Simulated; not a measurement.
Start of a relaxation of a bare Rh wire along [111], 13 atoms a period:

```
CELL_PARAMETERS angstrom
     16.00000     0.00000     0.00000
      0.00000    16.50000     0.00000
      0.00000     0.00000     6.63375
ATOMIC_POSITIONS crystal
  Rh 0.35341 0.41793 0.00000
  Rh 0.35341 0.58207 0.00000
  Rh 0.40228 0.50000 0.33333
  Rh 0.45114 0.41793 0.66667
  Rh 0.45114 0.58207 0.66667
  Rh 0.50000 0.33587 0.00000
  Rh 0.50000 0.50000 0.00000
  Rh 0.50000 0.66413 0.00000
  Rh 0.54886 0.41793 0.33333
  Rh 0.54886 0.58207 0.33333
  Rh 0.59772 0.50000 0.66667
  Rh 0.64659 0.41793 0.00000
  Rh 0.64659 0.58207 0.00000
```

Computed with PBE (plane waves to 420 eV, PAW). Mesh 1×1×10. No spin polarisation, so a magnetic state wasn't tested. Isolated but for its images some 11 Å away. An idealised model, cut from the bulk lattice. Fermi–Dirac width 0.05 eV. Atoms and the period are free.

Q: What does it relax into, and how much energy is released?

A: The free energy falls by 1.742 eV a period.

```
CELL_PARAMETERS angstrom
     16.00000     0.00000     0.00000
      0.00000    16.50000     0.00000
      0.00000     0.00000     6.36563
ATOMIC_POSITIONS crystal
  Rh 0.36158 0.42250 0.00000
  Rh 0.36158 0.57750 0.00000
  Rh 0.40601 0.50000 0.34078
  Rh 0.45301 0.42107 0.65921
  Rh 0.45301 0.57893 0.65921
  Rh 0.50000 0.34502 0.00000
  Rh 0.50000 0.50000 0.00000
  Rh 0.50000 0.65498 0.00000
  Rh 0.54699 0.42107 0.34079
  Rh 0.54699 0.57893 0.34079
  Rh 0.59399 0.50000 0.65922
  Rh 0.63842 0.42250 0.00000
  Rh 0.63842 0.57750 0.00000
```
